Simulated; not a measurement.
Si on the (111) surface of silicon (2x2 Si adatom at T4; a constructed slab, bottom: 4 H on 4 bottom sites), one in a cell of 52 Å², energies for each. Energies are against an atom in bulk silicon (not a free atom), without zero-point or thermal terms; each row is named by its start (#2, #3: further inequivalent places of a kind).

These are PBE (plane waves to 420 eV, PAW) values and carry that method's errors.

Set-up: 38 atoms, 12.9 Å thick at the start with caps and adatoms under the adsorbate (thin: gaps and levels are the slab's own); mesh 3x3x1; 0.01 eV smearing; dipole correction on; 20 atoms held, the rest relaxed; each run with such symmetry as its start has; spin-polarised, no spin-orbit, no U, no dispersion correction.

A negative adsorption energy means that the adsorbate is more stable on the surface than in its reference. Heights count from the host atoms within 0.3 Å of the top one. Moments of ungapped slabs depend on the mesh.

| starting site | E_ads (eV) | height (Å) | nearest host atom (Å) | bonded to | change of the vacuum step (eV) | lateral drift (Å) | moment (μB) |
|---|---|---|---|---|---|---|---|
| top Si | 2.67 | 2.25 | Si 2.25 | Si | -0.47 | 0.0 | 0.0 |
| top Si #2 | 2.28 | 1.15 | Si 2.34 | Si | 0.23 | 0.0 | 2.0 |
| over Si at depth 1.3 Å (the adsorbate broke or entered a bond of the host) | 1.01 | 0.96 | Si 2.35 | 2 Si | -0.05 | 0.4 | 0.0 |
| bridge Si-Si (span 4.5 Å) | 1.28 | 0.38 | Si 2.36 | Si | -0.29 | 0.2 | 0.0 |
